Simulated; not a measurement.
A calculation on SiO₂ (P4₁2₁2, No. 92) returned lattice constant a 5.064 Å, lattice parameter c 7.079 Å.

Task: Which level of theory produced these numbers?
A. PBEsol
B. HSE06
C. PBE-D4
D. r²SCAN

Result: B, HSE06

The others give: PBE-D4 4.931 Å, 6.788 Å; PBEsol 5.031 Å, 7.016 Å; r²SCAN 4.982 Å, 6.921 Å.

Unless a cell is named, each level is at its own relaxed cell (HSE06 15.13, PBE-D4 13.76, PBEsol 14.80, r²SCAN 14.32 Å³/atom).

The program's density-functional and Hartree–Fock values are scalar-relativistic unless marked +SOC, with PAW data made under PBE.
